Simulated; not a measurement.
## MgH2: thickness series

Base system: MgH2 in the CdCl2 type structure (space group R-3m, No. 166; a = 3.0087 Å, c = 12.5944 Å (hexagonal axes)).

Free-standing slabs normal to the stacking axis with 15 Å of vacuum; in-plane cell relaxed.

The values are results of plane-wave PAW DFT at the r2SCAN+rVV10 level (unnamed code 500 eV), without spin-orbit coupling, not measurements.

Notes on the quantities. band gap:  (an upper bound: an edge found on the path is not a true extremum); excess energy per area of both faces: slab less bulk energy over the cell's area: twice a surface energy.

| change | band gap | excess energy per area of both faces | shortest interatomic distance | thickness between the outermost nuclei |
|---|---|---|---|---|
| base | 3.88 eV | – | 1.963 Å | – |
| 1 layer | 5.52 eV | 0.18 J/m² | 1.963 Å | 1.84 Å |
| 2 layers | 4.69 eV | 0.20 J/m² | 1.960 Å | 6.06 Å |
| 3 layers | 4.35 eV | 0.20 J/m² | 1.961 Å | 10.26 Å |
| 4 layers | 4.18 eV | 0.21 J/m² | 1.961 Å | 14.45 Å |

Slab and bulk use different k-meshes, which limits the precision of the excess energy. No symmetry-breaking start was tried, so stability is untested. The base is a generated model structure; MgH2 need not exist in this form.
